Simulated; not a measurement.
# A computed series for TaS2: pressure series

Take TaS$_{2}$ in the CdI2 type structure (space group P-3m1, No. 164; a = 3.329 Å, c = 5.785 Å; layered, stacked along the Cartesian z axis) as the base.

Cell and atoms are relaxed at each pressure.

Levels (PAW): PBE-D3(BJ) (420 eV, without spin-orbit coupling); r2SCAN+rVV10 (500 eV, spin-orbit coupling left out).

The base cell above is that of PBE-D3(BJ); each level relaxes its own structures.

```json
[
 {"case": "pressure −1 GPa", "lattice parameter a, PBE-D3(BJ)": "3.342 Å", "lattice parameter a, r2SCAN+rVV10": "3.379 Å"},
 {"case": "pressure 1.8 GPa", "lattice parameter a, PBE-D3(BJ)": "3.307 Å", "lattice parameter a, r2SCAN+rVV10": "3.346 Å"},
 {"case": "pressure 4.2 GPa", "lattice parameter a, PBE-D3(BJ)": "3.281 Å", "lattice parameter a, r2SCAN+rVV10": "…"},
 {"case": "pressure 9 GPa", "lattice parameter a, PBE-D3(BJ)": "3.236 Å", "lattice parameter a, r2SCAN+rVV10": "3.278 Å"},
 {"case": "pressure 18 GPa", "lattice parameter a, PBE-D3(BJ)": "3.168 Å", "lattice parameter a, r2SCAN+rVV10": "…"},
 {"case": "pressure 30 GPa", "lattice parameter a, PBE-D3(BJ)": "3.095 Å", "lattice parameter a, r2SCAN+rVV10": "3.137 Å"},
 {"case": "pressure 45 GPa", "lattice parameter a, PBE-D3(BJ)": "3.020 Å", "lattice parameter a, r2SCAN+rVV10": "…"},
 {"case": "pressure 60 GPa", "lattice parameter a, PBE-D3(BJ)": "2.959 Å", "lattice parameter a, r2SCAN+rVV10": "…"}
]
```

What belongs in the blanks?


- pressure 4.2 GPa, lattice parameter a, r2SCAN+rVV10: 3.322 Å
- pressure 18 GPa, lattice parameter a, r2SCAN+rVV10: 3.211 Å
- pressure 45 GPa, lattice parameter a, r2SCAN+rVV10: 3.062 Å
- pressure 60 GPa, lattice parameter a, r2SCAN+rVV10: 2.999 Å

PBE-D3(BJ) lies below r2SCAN+rVV10 in every row, by 0.037 Å to 0.043 Å. They put the cases in the same order.

Load acts through the strain it causes; cell and atoms are relaxed under it. No phonon test of stability was made. No other phases were tried under pressure. All final runs are without spin polarisation. An odd electron count without spin: TaS2.
